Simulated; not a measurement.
## (Al,Y)N: Al$_{5}$Y$_{3}$N$_{8}$

A 16-atom cell of (Al,Y)N started in the wurtzite structure, site fractions Al 0.625, Y 0.375, short-range order -0.07 among the nearest mixed sites (0 is random, a negative value favours unlike neighbours), space group P1 at the end.

Levels used, each named beside its values: PBE (plane waves to 420 eV, PAW); HSE06 (plane waves to 420 eV, PAW). Geometries and values that name no level are of the first. No spin–orbit coupling; PBE gaps are too small against experiment. Its k-point mesh 3×4×4, Fermi–Dirac width 0.01 eV. HSE06 ran on meshes of its own (2×3×3); its edges and gaps are taken over the mesh and over extra points off it, mostly where PBE has its edges.

```
Property                                                                                         Value
--------------------------------------------------------  --------------------------------------------
volume per atom                                                                               12.93 Å³
Al–N bonds (within 1.22 times the sum of covalent radii)  1.928 Å on average, from 1.869 to 2.074 (20)
N–Y bonds (within 1.22 times the sum of covalent radii)   2.384 Å on average, from 2.205 to 2.752 (15)
PBE gap over the mesh and listed points off it                                                 2.38 eV
HSE06 gap (2×3×3 mesh)                                                                         3.53 eV
```

```
CELL_PARAMETERS angstrom
      7.02663     0.00243    -0.00528
      0.00246     5.74374    -0.01375
     -0.00418    -0.01243     5.12510
ATOMIC_POSITIONS crystal
  Y  0.98950 0.30685 0.97285
  Al 0.51215 0.33856 0.99436
  Al 0.26528 0.82073 0.00162
  Al 0.71718 0.84419 0.99262
  Y  0.29147 0.16301 0.47510
  Al 0.73855 0.17245 0.49226
  Al 0.50857 0.67056 0.48728
  Y  0.98034 0.69020 0.46905
  N  0.98860 0.29324 0.44121
  N  0.55203 0.37083 0.35677
  N  0.27497 0.78626 0.36861
  N  0.70210 0.86906 0.36093
  N  0.28464 0.15243 0.94027
  N  0.70904 0.15047 0.85709
  N  0.49757 0.65826 0.86509
  N  0.98800 0.71289 0.93288
```
